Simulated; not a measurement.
A structure of TiAl (1 0 0) on alpha cristobalite (1 0 0) (film strained to the substrate, started from cuts of the bulks and a machine-learned relaxation; slabs Si12O22 and Ti12Al9, which can lie off the formulas) off equilibrium:

```yaml
crystal:
  lattice:
    - [7.09880, 0.00000, -0.00894]
    - [0.00000, 5.08305, 0.02293]
    - [-2.40072, 1.39258, 25.20728]
  atoms:
    - { symbol: Si, position: [0.75542, 0.74894, 0.14486] }
    - { symbol: Si, position: [0.22634, 0.21919, 0.03285] }
    - { symbol: Si, position: [0.49997, 0.24538, 0.13890] }
    - { symbol: Si, position: [0.93103, 0.68776, 0.03499] }
    - { symbol: O, position: [0.86448, 0.78036, 0.09187] }
    - { symbol: O, position: [0.58199, 0.54317, 0.13546] }
    - { symbol: O, position: [0.39306, 0.16917, 0.08253] }
    - { symbol: O, position: [0.67307, 0.03759, 0.15619] }
    - { symbol: O, position: [0.11750, 0.91482, 0.02787] }
    - { symbol: O, position: [0.89527, 0.64665, 0.19613] }
    - { symbol: O, position: [0.05825, 0.40931, 0.05365] }
    - { symbol: O, position: [0.35074, 0.22888, 0.18342] }
    - { symbol: Si, position: [0.82930, 0.69862, 0.35138] }
    - { symbol: Si, position: [0.29453, 0.13079, 0.24181] }
    - { symbol: Si, position: [0.57845, 0.19832, 0.34339] }
    - { symbol: Si, position: [0.04789, 0.62577, 0.24816] }
    - { symbol: O, position: [0.95054, 0.69845, 0.30057] }
    - { symbol: O, position: [0.64886, 0.50235, 0.34420] }
    - { symbol: O, position: [0.47871, 0.14360, 0.28484] }
    - { symbol: O, position: [0.75737, 0.99795, 0.35803] }
    - { symbol: O, position: [0.22172, 0.82797, 0.23988] }
    - { symbol: O, position: [0.95872, 0.59864, 0.40476] }
    - { symbol: O, position: [0.12672, 0.32406, 0.25645] }
    - { symbol: O, position: [0.42606, 0.15170, 0.38705] }
    - { symbol: Si, position: [0.92726, 0.59748, 0.56770] }
    - { symbol: Si, position: [0.36585, 0.06876, 0.44591] }
    - { symbol: Si, position: [0.61091, 0.09824, 0.55429] }
    - { symbol: Si, position: [0.11501, 0.56421, 0.45543] }
    - { symbol: O, position: [0.02002, 0.61834, 0.50900] }
    - { symbol: O, position: [0.73450, 0.39177, 0.55839] }
    - { symbol: O, position: [0.54556, 0.08530, 0.49029] }
    - { symbol: O, position: [0.82262, 0.90723, 0.56313] }
    - { symbol: O, position: [0.28781, 0.76798, 0.44675] }
    - { symbol: O, position: [0.19732, 0.26468, 0.45887] }
    - { symbol: Ti, position: [0.88052, 0.13172, 0.63121] }
    - { symbol: Ti, position: [0.52348, 0.82325, 0.63253] }
    - { symbol: Ti, position: [0.20428, 0.47059, 0.63061] }
    - { symbol: Al, position: [0.87096, 0.61234, 0.68370] }
    - { symbol: Al, position: [0.54684, 0.28774, 0.68390] }
    - { symbol: Al, position: [0.20888, 0.94631, 0.68365] }
    - { symbol: Ti, position: [0.88434, 0.08844, 0.73749] }
    - { symbol: Ti, position: [0.55152, 0.75661, 0.74024] }
    - { symbol: Ti, position: [0.21699, 0.42035, 0.73696] }
    - { symbol: Al, position: [0.90007, 0.56934, 0.79281] }
    - { symbol: Al, position: [0.56967, 0.23411, 0.79449] }
    - { symbol: Al, position: [0.23587, 0.90281, 0.79246] }
    - { symbol: Ti, position: [0.92340, 0.05085, 0.84660] }
    - { symbol: Ti, position: [0.59169, 0.71371, 0.85173] }
    - { symbol: Ti, position: [0.25361, 0.39018, 0.84538] }
    - { symbol: Al, position: [0.95474, 0.54249, 0.90215] }
    - { symbol: Al, position: [0.62668, 0.20614, 0.90597] }
    - { symbol: Al, position: [0.29565, 0.89413, 0.90163] }
    - { symbol: Ti, position: [0.99386, 0.03003, 0.95211] }
    - { symbol: Ti, position: [0.66690, 0.69808, 0.96150] }
    - { symbol: Ti, position: [0.32081, 0.40104, 0.94910] }
```

Method: PBE (plane waves to 420 eV, PAW). No spin–orbit coupling; the runs are not spin-polarised. Its k-point mesh 4×5×1, Fermi–Dirac width 0.05 eV.

### Question
What forces act on the atoms (eV/Å, in the order given), and what is the pressure?

### Answer
```tsv
atom	Fx	Fy	Fz
Si1	-0.058	0.151	0.185
Si2	-1.121	-0.404	1.824
Si3	0.144	-0.159	0.445
Si4	1.834	-0.312	1.845
O5	-0.054	-0.056	-0.230
O6	-0.132	-0.075	-0.149
O7	-0.051	-0.023	-0.366
O8	-0.043	-0.031	-0.065
O9	-0.631	0.055	-0.461
O10	0.049	-0.035	0.104
O11	-0.244	0.345	-0.222
O12	-0.065	0.008	0.065
Si13	0.086	-0.075	0.101
Si14	-0.018	0.079	-0.217
Si15	-0.089	-0.078	0.145
Si16	-0.096	0.028	-0.233
O17	-0.054	0.004	0.019
O18	-0.062	-0.033	-0.098
O19	0.006	-0.008	0.046
O20	-0.008	-0.017	-0.075
O21	0.014	0.027	0.128
O22	-0.055	0.019	0.008
O23	-0.017	0.004	0.144
O24	0.021	-0.022	0.097
Si25	-0.951	0.186	-1.852
Si26	-0.310	-0.013	-0.424
Si27	0.440	0.607	-1.644
Si28	0.037	0.048	-0.542
O29	-0.213	-0.034	0.734
O30	-0.154	-0.292	0.546
O31	0.121	0.145	0.235
O32	-0.239	-0.212	0.459
O33	0.119	0.030	0.176
O34	-0.003	-0.031	0.210
Ti35	0.371	0.357	-0.435
Ti36	0.117	-0.147	0.426
Ti37	0.123	-0.236	1.142
Al38	0.242	-0.062	0.214
Al39	0.030	-0.155	-0.108
Al40	0.205	-0.195	-0.152
Ti41	0.056	-0.012	0.540
Ti42	-0.056	0.039	0.144
Ti43	0.091	-0.057	0.259
Al44	0.048	0.016	-0.054
Al45	0.107	0.023	-0.068
Al46	0.130	0.096	0.050
Ti47	0.032	0.040	-0.570
Ti48	0.181	0.054	-0.383
Ti49	0.215	-0.008	-0.093
Al50	-0.040	0.023	0.223
Al51	0.079	0.216	0.148
Al52	0.057	0.016	0.036
Ti53	0.018	-0.149	0.775
Ti54	-0.389	0.242	-1.468
Ti55	0.182	0.073	-1.562
```

Pressure: -0.66 GPa.
